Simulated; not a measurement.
The reference is Mg2Sn (space group Fm-3m, No. 225; a = 6.818 Å; relaxed with 0.1 eV smearing). Axes: x, y, z lie along the cube axes.

The values are results of PBE (plane waves to 420 eV, PAW, no spin-orbit coupling), not measurements.

Strains are applied to the cell and any free atomic positions relax; under biaxial strain the out-of-plane vector relaxes too.

One change was made to it. Results:

The shortest interatomic distance drops by 0.023 Å, from 2.952 Å to 2.929 Å; the energy goes up by 4.6 meV/atom; the pressure (mean of the normal stresses, compression positive) goes from zero to -0.4 GPa.

**Question.** Which of these changes matches the shifts?
A. biaxial strain −1.95 %, plane normal [111], relaxed out of plane
B. strain tensor (xx, yy, zz, yz, xz, xy) = (−0.96, +0.61, −0.24, −0.97, −0.21, +1.47) %
C. biaxial strain −0.53 %, plane normal [111], relaxed out of plane
D. strain tensor (xx, yy, zz, yz, xz, xy) = (−0.43, +1.47, +0.23, −0.87, −0.17, −1.72) %

**Answer.** D, strain tensor (xx, yy, zz, yz, xz, xy) = (−0.43, +1.47, +0.23, −0.87, −0.17, −1.72) %. For comparison, the pressure in the other runs: biaxial strain −0.53 %, plane normal [111], relaxed out of plane gives 0.3 GPa; strain tensor (xx, yy, zz, yz, xz, xy) = (−0.96, +0.61, −0.24, −0.97, −0.21, +1.47) % gives 0.3 GPa; biaxial strain −1.95 %, plane normal [111], relaxed out of plane gives 1.3 GPa.

No phonon test of stability was made.

The program is a first-principles code.
